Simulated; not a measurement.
This input is the reference run, Ag₂S in the anti-fluorite structure (space group Fm-3m, No. 225; a model cell, its experimental status unchecked), computed with r2SCAN/PAW, spin-orbit coupling left out:

Input:
```yaml
crystal:
  lattice:
    - [0, 3.0956471327, 3.0956471327]
    - [3.0956471327, 0, 3.0956471327]
    - [3.0956471327, 3.0956471327, 0]
  atoms:
    - { symbol: S, position: [0, 0, 0] }
    - { symbol: Ag, position: [0.25, 0.25, 0.25] }
    - { symbol: Ag, position: [0.75, 0.75, 0.75] }
basis: { ecutwfc: 500, ecutrho_ratio: 4, xc_grid: 4, fft_grid_basis: typed }
kpoints: { mp_grid: { grid: [9, 9, 9] } }
hamiltonian:
  xc: r2scan
  dispersion: none
  pseudopotentials: { kind: paw }
scf: { occupations: { method: fermi_dirac, width: 0.05 }, convergence: { dr2_threshold: 0.0000000003 } }
output: { forces: true, stress: true }
checkpoint: { write: state.ck, write_every: 1000 }
```

Question: Write the input for this change: the cell is stretched by 1.24 % along y with no lateral relaxation; the atoms relax in the strained cell.

Answer: 
Input:
```yaml
crystal:
  lattice:
    - [0, 3.1340331571, 3.0956471327]
    - [3.0956471327, 0, 3.0956471327]
    - [3.0956471327, 3.1340331571, 0]
  atoms:
    - { symbol: S, position: [0, 0, 0] }
    - { symbol: Ag, position: [0.25, 0.25, 0.25] }
    - { symbol: Ag, position: [0.75, 0.75, 0.75] }
basis: { ecutwfc: 500, ecutrho_ratio: 4, xc_grid: 4, fft_grid_basis: typed }
kpoints: { mp_grid: { grid: [9, 9, 9] } }
hamiltonian:
  xc: r2scan
  dispersion: none
  pseudopotentials: { kind: paw }
scf: { occupations: { method: fermi_dirac, width: 0.05 }, convergence: { dr2_threshold: 0.0000000003 } }
relax: { f_tol: 0.005, max_steps: 50 }
output: { forces: true, stress: true }
checkpoint: { write: state.ck, write_every: 1000 }
```
This is the input that was run.

No phonon test of stability was made. All final runs are without spin polarisation. This is not the structure that Ag2S has at room temperature and ambient pressure.
